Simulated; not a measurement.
**A computed series for Ti3Al: response to strain**

Base system: Ti$_{3}$Al (space group P6_3/mmc, No. 194; a = 5.755 Å, c = 4.655 Å). Axes: x lies along a and z along c of the hexagonal cell.

Strains are applied to the cell and any free atomic positions relax; under biaxial strain the out-of-plane vector relaxes too.

Computed with Kohn–Sham DFT with the PBE functional, run with PAW and 420 eV plane waves, no SOC, earlier PAW set.

Notes on the quantities. pressure: mean of the normal stresses, compression positive; energy relative to the base: free energy F.

```tsv
case	pressure	energy relative to the base	space group	volume per atom
base	0.0 GPa	0 meV/atom	P6_3/mmc (No. 194)	16.69 Å³
biaxial strain −4.25 %, plane normal [001], relaxed out of plane	8.4 GPa	+51 meV/atom	P6_3/mmc (No. 194)	15.64 Å³
biaxial strain −2.05 %, plane normal [001], relaxed out of plane	3.6 GPa	+11 meV/atom	P6_3/mmc (No. 194)	16.19 Å³
biaxial strain +1.34 %, plane normal [001], relaxed out of plane	-2.0 GPa	+4.2 meV/atom	P6_3/mmc (No. 194)	17.01 Å³
isotropic strain −3.43 %	14.6 GPa	+70 meV/atom	P6_3/mmc (No. 194)	15.03 Å³
uniaxial strain ε_xx = +0.68 %	-0.7 GPa	+0.4 meV/atom	Cmcm (No. 63)	16.80 Å³
uniaxial strain ε_yy = −1.31 %	1.5 GPa	+1.7 meV/atom	Cmcm (No. 63)	16.47 Å³
tensor shear ε_xy = +1.30 %	0.0 GPa	+1.8 meV/atom	P2_1/m (No. 11)	16.69 Å³
```

Whether these cells are dynamically stable was not tested. All final runs are without spin polarisation.
